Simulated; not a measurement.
A self-consistent single point of FeNi₃ (Pm-3m, 4 atoms in the cell) with the unnamed code.

Method of the run: PBE, PAW files (plane waves; the unnamed code).

The change in words: lattice scaled by 0.98. Reference geometry:
```yaml
crystal:
  lattice:
    - [3.58975, 0.00000, 0.00000]
    - [0.00000, 3.58975, 0.00000]
    - [0.00000, 0.00000, 3.58975]
  atoms:
    - { symbol: Fe, position: [0.00000, 0.00000, 0.00000], spin: 4.0 }
    - { symbol: Ni, position: [0.00000, 0.50000, 0.50000], spin: 2.0 }
    - { symbol: Ni, position: [0.50000, 0.00000, 0.50000], spin: 2.0 }
    - { symbol: Ni, position: [0.50000, 0.50000, 0.00000], spin: 2.0 }
```
(The spins are starting values, not results.)

Reference input (self-consistent single point, DFT, PBE, plane waves, PAW files): kpoints.mp_grid.grid = 9 9 9; hamiltonian.xc = pbe; hamiltonian.pseudopotentials = {kind: paw} (the program's default PAW files); magnetization.spin_polarized = true; scf.occupations.method = fermi_dirac; scf.occupations.width = 0.1 eV. This run's input differs from it in these lines:

```diff
@@ -3,5 +3,5 @@
   lattice:
-    - [3.589755, 0.000000, 0.000000]
-    - [0.000000, 3.589755, 0.000000]
-    - [0.000000, 0.000000, 3.589755]
+    - [3.517960, 0.000000, 0.000000]
+    - [0.000000, 3.517960, 0.000000]
+    - [0.000000, 0.000000, 3.517960]
   atoms:
```

Log, with long lists cut:

```
SCF iter   1: F=—  HF=-21998.654813 eV  |F-HF|=—  |Δ(HF+E_count)|=         —  Δρ=1.71e-1 (↑1.71e-1 ↓8.27e-2)  dr2=3.22e0  dr2_m=6.05e0  M=5.572 μB ∫|m|=5.871 μB  β_m=0.30  ethr=3.10e-3  ⟨swp⟩=6.2  Hψ=11245  notcnv=0  defer=5
Mixer restart at iter 1: flushing history
all-band conjugate gradients solve this SCF's bands
preconditioner: auto → Kerker (q_TF=auto, 2.953 Å⁻¹)
   [... lines left out ...]
SCF iter  13: F=—  HF=-22000.054021 eV  |F-HF|=—  |Δ(HF+E_count)|=   3.64e-8  Δρ=2.94e-6 (↑2.94e-6 ↓2.34e-6)  dr2=7.28e-9  dr2_m=1.11e-10  M=4.738 μB ∫|m|=5.218 μB  β_m=0.86  ethr=1.92e-10  ⟨swp⟩=2.1  Hψ=4580  notcnv=0  defer=250
SCF iter  14: F=-22000.054021 eV  HF=-22000.054021 eV  |F-HF|=1.73e-9  |Δ(HF+E_count)|=  7.89e-10  Δρ=1.78e-6 (↑5.76e-7 ↓1.78e-6)  dr2=2.32e-9  dr2_m=2.73e-10  M=4.738 μB ∫|m|=5.218 μB  ethr=1.04e-11  ⟨swp⟩=6.9  Hψ=13089  notcnv=0
SCF 1 converged in 14 iterations: F = -22000.054021 eV  dr2 = 2.32e-9
Magnetization: 4.7379 μB (37.3690 up, 32.6310 down)
Absolute magnetization: 5.2240 μB (∫|ρ↑−ρ↓|, with the PAW one-centre terms)
Spin contamination: 0.1057 ħ² per cell (⟨S²⟩ above its minimum at these occupations)
Per-site moments (μB) at R_I (Å): [(2.8651269032960394, 1.0261240159264986), (0.6734455282309534, 1.0261240159264986), (0.673445528230954, 1.0261240159264986), (0.6734455282309538, 1.0261240159264986)]
Free energy (F): -22000.054021 eV
Internal energy: -21999.945683 eV  (E = F + TS)
E sigma→0 (E₀):  -21999.999852 eV
Entropy (-TS):   -0.108338 eV (-27.085 meV/atom)
Fermi energy:    18.583789 eV
--- Forces (eV/Å), atoms counted from 1 ---
  atom   1  Fe    -0.00000000     0.00000000    -0.00000000
   [... zero for the other atoms too ...]
--- Stress (GPa, compression-positive) ---
        4.708196       0.000000       0.000000
        0.000000       4.708196       0.000000
        0.000000       0.000000       4.708196
  P = ⅓ Tr σ = 4.7082 GPa (47.082 kbar)
  The stress holds the Pulay correction. Without it, at fixed plane waves, as pw.x and ABINIT print it: P = 4.5573 GPa
```

The run converged in 14 iterations. Against the reference run the free energy goes down by 5.4 meV/atom, the pressure goes from -6.60 to 4.71 GPa and the size of the net moment goes from 1.22 to 1.18 μB/atom.

The starting cell comes from a database of computed structures (which also holds hypothetical and non-ambient phases and stackings), without a prior relaxation at this level. Its lattice was rescaled by a random factor within 2.5 % of one. For this run, on top of that: lattice scaled by 0.98. The magnetic order is the one reached from the typed start; others were not searched systematically. With a pressure of about 5 GPa the cell is away from its equilibrium volume at this level. The unnamed code's pressure includes its estimate of the finite-basis (Pulay) stress.

Keys are those of the unnamed code.
